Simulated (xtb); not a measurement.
xtb 6.7.1, GFN2-xTB: Mn(OMe)(hfac)(tmeda), charge 0, multiplicity 6, 44 atoms. The geometry is a generated start, not checked to be a minimum at this level.

* **run flags**: --grad
* **method**: GFN2-xTB
* **--acc**: 1 (default)
* **--etemp (K)**: 300 (default)
* **basis functions**: 122
* **valence electrons**: 145

Charge 0 and multiplicity 6 are set for this test and not shown to be the ground state. GFN-xTB has no spin term: --uhf 5 sets the occupations alone.

One run each on 1 thread. Values of broydamp tried: 0.02, 0.05, 0.1, 0.2, 0.4 (default), 0.6, 0.8, 1.

Task: Predict the course of the SCC iterations along this series.

Result: Fewest SCC iterations, within one of each other: 0.2 with 16, 0.4 (default) with 16. The count rises to 28 at 0.02. All converge to one solution.

```json
[
 {"broydamp": "0.02", "SCC iterations": "28", "end": "same solution"},
 {"broydamp": "0.05", "SCC iterations": "23", "end": "same solution"},
 {"broydamp": "0.1", "SCC iterations": "18", "end": "same solution"},
 {"broydamp": "0.2", "SCC iterations": "16", "end": "same solution"},
 {"broydamp": "0.4 (default)", "SCC iterations": "16", "end": "same solution"},
 {"broydamp": "0.6", "SCC iterations": "18", "end": "same solution"},
 {"broydamp": "0.8", "SCC iterations": "20", "end": "same solution"},
 {"broydamp": "1", "SCC iterations": "21", "end": "same solution"}
]
```
